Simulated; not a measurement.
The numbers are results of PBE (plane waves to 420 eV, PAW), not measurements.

Host crystal: wurtzite GaN, with a band gap (PBE, scalar-relativistic without spin-orbit coupling).

Planar average of the electrostatic potential across the slab, in eV from the highest filled level, for Si on the (0001) surface of wurtzite GaN (2x2 with 3 H on 4 top atoms; a constructed slab, bottom: 3 H on 4 bottom sites), one in a cell of 36 Å², started at the site 'bridge H-H (span 3.2 Å)':

```tsv
z (Å)	V (eV)
5.28	3.11
5.57	3.11
5.87	3.11
6.16	3.11
6.45	3.11
6.75	3.11
7.04	3.11
7.33	3.10
7.63	3.10
7.92	3.09
8.21	3.08
8.51	3.04
8.80	2.94
9.09	2.71
9.39	1.99
9.68	0.74
9.97	0.69
10.27	-2.68
10.56	-8.91
10.85	-12.02
11.15	-10.20
11.44	-7.46
11.73	-5.73
12.03	-2.74
12.32	0.40
12.61	0.73
12.91	-3.41
13.20	-9.36
13.49	-11.63
13.79	-9.37
14.08	-6.98
14.37	-5.31
14.67	-2.24
14.96	0.74
15.25	0.74
15.55	-3.71
15.84	-9.53
16.13	-11.36
16.43	-8.95
16.72	-6.77
17.01	-5.07
17.31	-1.95
17.60	0.91
17.89	0.68
18.19	-3.98
18.48	-9.67
18.77	-11.19
19.07	-8.69
19.36	-6.58
19.65	-4.82
19.95	-1.69
20.24	0.99
20.53	0.49
20.83	-4.01
21.12	-9.28
21.41	-10.76
21.71	-8.54
22.00	-6.37
22.29	-4.51
22.59	-1.48
22.88	1.19
23.17	1.69
23.47	0.38
23.76	0.24
24.05	0.48
24.35	1.11
24.64	2.47
24.93	3.90
25.23	4.67
25.52	5.07
25.81	5.26
26.11	5.35
26.40	5.39
26.69	5.41
26.99	5.42
27.28	5.43
27.57	5.43
27.87	5.43
28.16	5.43
28.45	5.43
```

Model: 47-atom slab, 13.8 Å thick at the start with caps and adatoms under the adsorbate (thin: gaps and levels are the slab's own), 4x4x1 mesh, Fermi-Dirac 0.01 eV, dipole correction, 23 atoms held, the rest relaxed; no symmetry held; spin-polarised, no spin-orbit, no U, no dispersion correction. The starting moment vanished. At the end it is bonded to Ga + 2 H. In PBE this state lies 0.07 eV over the lowest of the starts that converged ('top H #2').

**Question.** The surface cell has an area of 35.88 Å². What dipole along the normal does the step between the two vacuum levels imply?

**Answer.** the top vacuum level lies 2.32 eV above the bottom one; p = −ε₀ A ΔV (ε₀ = 0.005526 e/(V·Å)) gives -0.46 e·Å a cell.
